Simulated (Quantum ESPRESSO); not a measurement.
## Sensitivity of a calculation on Sr5In3 (I4/mcm, 16 atoms in the cell) to its settings

```xyz
16
Lattice="4.3899 -4.3899 8.2482 4.3899 4.3899 8.2482 -4.3899 -4.3899 8.2482" Properties=species:S:1:pos:R:3 pbc="T T T"
In     0.0000     0.0000     4.1241
In     0.0000     0.0000    12.3723
Sr     0.0000     0.0000     0.0000
Sr     0.0000     0.0000     8.2482
In    -1.0098     5.3997     0.0000
In    -1.0098     3.3802     8.2482
In    -3.3802    -1.0098     8.2482
In    -3.3802     1.0098     0.0000
Sr    -5.9292     1.5393     2.4010
Sr    -1.5393     2.8506     2.4010
Sr     1.5393     2.8506    10.6492
Sr    -2.8506     1.5393    10.6492
Sr    -2.8506     1.5393     5.8471
Sr     1.5393     2.8506     5.8471
Sr    -1.5393     2.8506    -2.4010
Sr    -5.9292     1.5393    -2.4010
```

Base run A: LDA (PZ), GBRV 1.5 ultrasoft (LDA) pseudopotentials in Quantum ESPRESSO, self-consistent single point.

Its settings: ecutwfc = 40 Ry; ecutrho = 200 Ry; occupations = smearing; smearing = mp; degauss = 0.0036749 Ry; potentials = {In: in_lda_v1.4.uspp.F.UPF, Sr: sr_lda_v1.uspp.F.UPF}; K_POINTS = automatic 3 3 3 1 1 1; conv_thr = 1e-11 Ry.

The starting cell comes from a database of published, mostly measured structures (it also holds non-ambient and calculated ones), without a prior relaxation at this level. Its lattice was rescaled by a random factor within 2.5 % of one.

ΔF is the free energy per atom less that of run A. 

Runs:
- B: conv_thr: 1e-11 Ry → 7.3e-12 Ry
- C: nbnd: default → 93
- D: K_POINTS: automatic 3 3 3 1 1 1 → automatic 4 4 4 0 0 0
- E: degauss: 0.0036749 Ry → 0.02205 Ry; K_POINTS: automatic 3 3 3 1 1 1 → automatic 2 2 2 1 1 1
- F: ecutrho: 200 Ry → 80 Ry
- G: nosym: default → true

```
run  ΔF (meV/atom)  pressure (GPa)  largest force (eV/Å)  k-points
---  -------------  --------------  --------------------  --------
A             0.00           -2.59                 0.107         6
B             0.00           -2.59                 0.107         6
C             0.00           -2.59                 0.107         6
D             0.28           -2.59                 0.102        13
E              8.0           -2.61                 0.119         3
F             -4.1           -2.49                 0.107         6
G             0.00           -2.59                 0.107        14
```

Run F against A: The free energy drops by 4.1 meV/atom, the pressure goes from -2.59 to -2.49 GPa and the largest force stays at 0.107 eV/Å.

Run D against A: The free energy stays essentially unchanged (within 1 meV/atom), the pressure stays at -2.59 GPa and the largest force goes from 0.107 to 0.102 eV/Å.
